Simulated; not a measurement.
Consider the energy of configuration A over configuration B. The value is E(A) − E(B).

Cell A: a slab of composition C4F2, 6 atoms, hexagonal cell of 2.56 Å (5.7 Å²), symmetry P-6m2 within 0.02 Å, 5.3 Å thick under 16 Å of vacuum, in-plane vectors held at the given values, so it may be strained; planes from bottom to top: F | C × 4 | F; a model cell; spin state with PBE: run without spin, k-point mesh 13×13×1.
```xyz
6
Lattice="2.5600 0.0000 0.0000 -1.2800 2.2170 0.0000 0.0000 0.0000 21.3200" Properties=species:S:1:pos:R:3 pbc="T T T"
F      0.0000     0.0000     7.9986
C      0.0000     0.0000     9.3658
C      0.0000     1.4780     9.8755
C      0.0000     1.4780    11.4445
C      0.0000     0.0000    11.9542
F      0.0000     0.0000    13.3214
```

Cell B: a slab of composition C4F2, 6 atoms, hexagonal cell of 2.56 Å (5.7 Å²), symmetry P-3m1 within 0.02 Å, 5.3 Å thick under 16 Å of vacuum, in-plane vectors held at the given values, so it may be strained; planes from bottom to top: F | C × 4 | F; a model cell; spin state with PBE: run without spin, k-point mesh 13×13×1.
```yaml
crystal:
  lattice:
    - [2.56000, 0.00000, 0.00000]
    - [-1.28000, 2.21703, 0.00000]
    - [0.00000, 0.00000, 21.32000]
  atoms:
    - { symbol: F, position: [0.00000, 0.00000, 0.37571] }
    - { symbol: C, position: [0.00000, 0.00000, 0.43991] }
    - { symbol: C, position: [0.33333, 0.66667, 0.46361] }
    - { symbol: C, position: [0.33333, 0.66667, 0.53639] }
    - { symbol: C, position: [0.66667, 0.33333, 0.56009] }
    - { symbol: F, position: [0.66667, 0.33333, 0.62429] }
```

All numbers come from an electronic-structure code, plane waves with PAW, the program's default PAW set, cutoff 420 eV, 500 eV for r2SCAN. The structures are at rest with PBE, within the held lattices; other levels are single points on them. HSE06 runs on coarser k-point meshes, mended by the PBE difference between the two meshes. Neutral cells; Fermi-Dirac smearing of at most 0.05 eV in the solids, energies taken to zero width. The lattices are those relaxed with PBE or held as stated, so at other levels the solids can be strained, which adds to the spread. A dispersion term (D3(BJ), or D4 for r2SCAN) was computed beside these levels and is taken off wherever the name lacks it. Static lattices, no vibrational contributions. Cells are local rest points, mostly with their start's symmetry. No correction for cell size. Cell A has symmetry P-6m2 within 0.02 Å and got no random move, so less symmetric positions, which may lie lower, weren't tried. Cell B has symmetry P-3m1 within 0.02 Å and got no random move, so less symmetric positions, which may lie lower, weren't tried.

Question: Estimate the value that PBE returns for this input.

Answer: 0.08 eV for A less B, so B lies lower.

Question: List the value at the remaining levels and say how far they part.

Answer: 
```tsv
Level	value (eV)	less PBE
r2SCAN	0.09	0.01
HSE06	0.09	0.01
```

The levels shown span only 0.01 eV, too little to tell them apart.
